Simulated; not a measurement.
## Ti-slab (2×2) on WSe2 (√3×√3), started at parallel, no shift (WSe2 trigonal-prismatic (1H); layers strained to one cell); the local minimum reached from a spacing of 2.9 Å, and another start can end elsewhere

These are PBE+D3(BJ) (plane waves to 420 eV, PAW) values and carry that method's errors. Spin–orbit coupling is left out; the runs are not spin-polarised; with elements this heavy it can move edges by tenths of an eV. Its k-point mesh 9×9×1, Fermi–Dirac width 0.05 eV. A dipole correction is on.

| Property | Value |
|---|---|
| gap between facing atomic planes | 2.27 Å |
| step of the vacuum level across the stack (top less bottom) | +0.47 eV |
| in-plane strain of Ti-slab against the same thin slab relaxed alone | -1.2 % |
| interaction energy of the frozen layers | -122.0 meV/Å² |
| interaction energy without the D3 term at this geometry | -48.4 meV/Å² |
| work functions of the lower and upper faces | 4.04 and 4.51 eV |
| estimate of the barrier from a rigid shift of the sheet's edges | withheld, since binding this strong or this close can mix the sheet's bands with the metal's |
| work function of the free Ti-slab face | 4.57 eV |
| electron barrier by the Schottky–Mott rule, from the layers frozen as in the stack | 1.04 eV |

```yaml
crystal:
  lattice:
    - [5.69061, 0.00000, 0.00000]
    - [-2.84531, 4.92822, 0.00000]
    - [0.00000, 0.00000, 31.16000]
  atoms:
    - { symbol: Se, position: [0.33570, 0.00202, 0.29854] }
    - { symbol: Se, position: [0.66632, 0.66430, 0.29854] }
    - { symbol: Se, position: [0.99798, 0.33368, 0.29854] }
    - { symbol: W, position: [0.32904, 0.33253, 0.35235] }
    - { symbol: W, position: [0.66747, 0.99652, 0.35235] }
    - { symbol: W, position: [0.00348, 0.67096, 0.35235] }
    - { symbol: Se, position: [0.33852, 0.00451, 0.40842] }
    - { symbol: Se, position: [0.66599, 0.66148, 0.40842] }
    - { symbol: Se, position: [0.99549, 0.33401, 0.40842] }
    - { symbol: Ti, position: [0.16431, 0.33693, 0.48566] }
    - { symbol: Ti, position: [0.17261, 0.83569, 0.48566] }
    - { symbol: Ti, position: [0.66667, 0.33333, 0.48136] }
    - { symbol: Ti, position: [0.66307, 0.82739, 0.48566] }
    - { symbol: Ti, position: [0.33885, 0.16650, 0.55616] }
    - { symbol: Ti, position: [0.33333, 0.66667, 0.55819] }
    - { symbol: Ti, position: [0.83350, 0.17234, 0.55616] }
    - { symbol: Ti, position: [0.82766, 0.66115, 0.55616] }
    - { symbol: Ti, position: [0.16667, 0.33333, 0.63355] }
    - { symbol: Ti, position: [0.16667, 0.83333, 0.63355] }
    - { symbol: Ti, position: [0.66667, 0.33333, 0.63257] }
    - { symbol: Ti, position: [0.66667, 0.83333, 0.63355] }
    - { symbol: Ti, position: [0.33333, 0.16667, 0.70377] }
    - { symbol: Ti, position: [0.33333, 0.66667, 0.70438] }
    - { symbol: Ti, position: [0.83333, 0.16667, 0.70377] }
    - { symbol: Ti, position: [0.83333, 0.66667, 0.70377] }
```
